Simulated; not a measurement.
## TiO2: O → Se

Consider TiO2 in the rutile structure (space group P4_2/mnm, No. 136; a = 4.644 Å, c = 2.964 Å).

Perturbation: every O is replaced by Se; the structure is relaxed again.

Method: plane-wave PAW DFT at the PBE level (unnamed code 420 eV), no spin-orbit coupling, earlier PAW set. Γ-centred 8×8×13 mesh, Fermi–Dirac width 0.05 eV, for the changed cell.

The volume per atom goes up by 12.29 Å³ (10.65 Å³ → 22.94 Å³) and the density goes up by 0.81 g/cm³ to 4.96 g/cm³. The lattice parameter a increases by 3.014 bohr (8.775 bohr → 11.789 bohr) and the c/a ratio shrinks by 0.071, from 0.638 to 0.567. The shortest interatomic distance goes up by 1.022 bohr, from 3.700 bohr to 4.722 bohr and the band gap goes from 1.86 eV to zero.

Whether these cells are dynamically stable was not tested. As relaxed here, TiSe2 is a hypothetical phase, not in the database extracts checked. All final runs are without spin polarisation. A zero or small gap of TiSe2 can be the functional's error rather than a property of the material.
